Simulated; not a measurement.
A periodic model of amorphous carbon (C₇₂):

```yaml
crystal:
  lattice:
    - [8.53602, 0.00000, 0.00000]
    - [0.00000, 8.53602, 0.00000]
    - [0.00000, 0.00000, 8.53602]
  atoms:
    - { symbol: C, position: [0.98895, 0.82442, 0.68608] }
    - { symbol: C, position: [0.85011, 0.72147, 0.94710] }
    - { symbol: C, position: [0.19012, 0.32013, 0.99426] }
    - { symbol: C, position: [0.00739, 0.32148, 0.35824] }
    - { symbol: C, position: [0.94781, 0.98258, 0.61343] }
    - { symbol: C, position: [0.87474, 0.46739, 0.60524] }
    - { symbol: C, position: [0.61797, 0.16575, 0.34944] }
    - { symbol: C, position: [0.62595, 0.31508, 0.28340] }
    - { symbol: C, position: [0.35599, 0.52030, 0.53785] }
    - { symbol: C, position: [0.70051, 0.78041, 0.18644] }
    - { symbol: C, position: [0.57739, 0.75425, 0.71697] }
    - { symbol: C, position: [0.97708, 0.56533, 0.51403] }
    - { symbol: C, position: [0.29250, 0.88104, 0.56665] }
    - { symbol: C, position: [0.85388, 0.55535, 0.99108] }
    - { symbol: C, position: [0.26174, 0.16893, 0.97807] }
    - { symbol: C, position: [0.77695, 0.53032, 0.71726] }
    - { symbol: C, position: [0.05895, 0.34290, 0.08764] }
    - { symbol: C, position: [0.05039, 0.24693, 0.21822] }
    - { symbol: C, position: [0.84010, 0.21742, 0.73823] }
    - { symbol: C, position: [0.61693, 0.89215, 0.26852] }
    - { symbol: C, position: [0.08040, 0.99472, 0.34511] }
    - { symbol: C, position: [0.57507, 0.93238, 0.73805] }
    - { symbol: C, position: [0.26432, 0.45521, 0.93490] }
    - { symbol: C, position: [0.01715, 0.48642, 0.37086] }
    - { symbol: C, position: [0.74271, 0.24109, 0.03142] }
    - { symbol: C, position: [0.65914, 0.04981, 0.24156] }
    - { symbol: C, position: [0.56574, 0.14862, 0.51123] }
    - { symbol: C, position: [0.48265, 0.26758, 0.59145] }
    - { symbol: C, position: [0.99074, 0.49627, 0.09189] }
    - { symbol: C, position: [0.85018, 0.05774, 0.71934] }
    - { symbol: C, position: [0.72235, 0.69058, 0.71478] }
    - { symbol: C, position: [0.30801, 0.64185, 0.44240] }
    - { symbol: C, position: [0.67021, 0.62379, 0.20969] }
    - { symbol: C, position: [0.42870, 0.92018, 0.48999] }
    - { symbol: C, position: [0.37351, 0.14119, 0.85439] }
    - { symbol: C, position: [0.26409, 0.62128, 0.98420] }
    - { symbol: C, position: [0.12741, 0.87028, 0.78851] }
    - { symbol: C, position: [0.53970, 0.57981, 0.29629] }
    - { symbol: C, position: [0.11531, 0.83324, 0.34295] }
    - { symbol: C, position: [0.44251, 0.66707, 0.76738] }
    - { symbol: C, position: [0.26199, 0.91720, 0.72498] }
    - { symbol: C, position: [0.71459, 0.08765, 0.08413] }
    - { symbol: C, position: [0.45275, 0.39718, 0.49165] }
    - { symbol: C, position: [0.79276, 0.29379, 0.87813] }
    - { symbol: C, position: [0.39138, 0.86748, 0.95875] }
    - { symbol: C, position: [0.48127, 0.84627, 0.35117] }
    - { symbol: C, position: [0.03435, 0.57426, 0.23255] }
    - { symbol: C, position: [0.78226, 0.82209, 0.04966] }
    - { symbol: C, position: [0.26235, 0.89246, 0.05292] }
    - { symbol: C, position: [0.04220, 0.70624, 0.56578] }
    - { symbol: C, position: [0.70542, 0.35365, 0.14277] }
    - { symbol: C, position: [0.97873, 0.22746, 0.48880] }
    - { symbol: C, position: [0.55194, 0.99562, 0.57711] }
    - { symbol: C, position: [0.84134, 0.79311, 0.78466] }
    - { symbol: C, position: [0.10719, 0.09088, 0.21082] }
    - { symbol: C, position: [0.40109, 0.26300, 0.74590] }
    - { symbol: C, position: [0.79992, 0.45600, 0.86137] }
    - { symbol: C, position: [0.42114, 0.97562, 0.82961] }
    - { symbol: C, position: [0.18816, 0.76180, 0.48573] }
    - { symbol: C, position: [0.42921, 0.68974, 0.34075] }
    - { symbol: C, position: [0.20591, 0.04829, 0.08198] }
    - { symbol: C, position: [0.75525, 0.95232, 0.81239] }
    - { symbol: C, position: [0.01084, 0.06397, 0.48392] }
    - { symbol: C, position: [0.18693, 0.74216, 0.08021] }
    - { symbol: C, position: [0.34643, 0.41292, 0.79818] }
    - { symbol: C, position: [0.53480, 0.42659, 0.35336] }
    - { symbol: C, position: [0.75056, 0.96697, 0.98420] }
    - { symbol: C, position: [0.37181, 0.53945, 0.69896] }
    - { symbol: C, position: [0.90433, 0.30436, 0.61380] }
    - { symbol: C, position: [0.38807, 0.70647, 0.91528] }
    - { symbol: C, position: [0.09561, 0.72554, 0.21492] }
    - { symbol: C, position: [0.74639, 0.51016, 0.12215] }
```

The numbers are results of PBE, scalar-relativistic without spin-orbit coupling (plane waves to 420 eV, PAW), not measurements. Neutral PBE cell, which sets geometry, pressure and energy: sampling: a 2×2×2 Γ-centred mesh; Fermi-Dirac width 0.01 eV; collinear spin, started from moments on atoms. In the spin-polarised cell the level spacing at the Fermi energy can part levels of unlike spin.

The cell was made by melting and quenching with the CHGNet potential and then relaxed with DFT. The hot cell started wider than the set density and was brought back towards it in steps. It is the lowest in DFT energy of 2 quenches. It is a model cell: composition and starting density were chosen by hand, and all elements were melted together. No dispersion term was used. A short ab initio anneal came between quench and relaxation. Its density started from a set value of 3.00 and ended at 2.31 g/cm³. The quench (nominally 250 K/ps over its main leg) was far faster than any real one, so the model tends to hold more defects than a real film. Values belong to this one cell and scatter from quench to quench. The volume was held where the preparation left it.

Question: Give the pressure, the energy against reference phases and the spacing of the highest filled and lowest empty levels.

Answer: 
```yaml
Pressure on a 2×2×2 Γ-centred mesh: 12.48 GPa
Largest force and stress component on that mesh (the relaxation ran on one k-point at (1/4, 1/4, 1/4)): 0.27 eV/Å and 19.9 GPa
Energy relative to graphite (lowest mix at this level among the phases computed, not always the ambient ones): 0.515 eV/atom
Level spacing at the Fermi energy on a 2×2×2 Γ-centred mesh (PBE): within the smearing (under twice its width)
net_moment: 0.24 μB (unpaired spins of both signs, a broken-symmetry state)
```

Question: In a separate PBE run with the zone centre as its only k-point, which settled on another spin state (net moment 2.0 μB, against 0.24 μB on the mesh), how localised are the states just below and above the Fermi level (participation number: the atoms over which a state spreads)?

Answer: The highest filled state is spread over 15.4 atoms' worth, largest on C2, with weights by element (charge in smoothed Voronoi cells) C 1.00. The lowest empty state is spread over 36.0 atoms' worth, largest on C30, with weights by element (charge in smoothed Voronoi cells) C 1.00.

On the 2×2×2 mesh the levels at the Fermi energy are partly filled, while the run at the zone centre alone leaves a spacing of 0.12 eV. A closed spacing in one fast-quenched cell at PBE doesn't show the material to be a metal.

Cut-offs for bonds: C-C 1.78 Å.

A PBE run started with 1 μB on atoms that lack a bond or may hold spare charge kept moments and lay lower, so the cell was relaxed again with them.
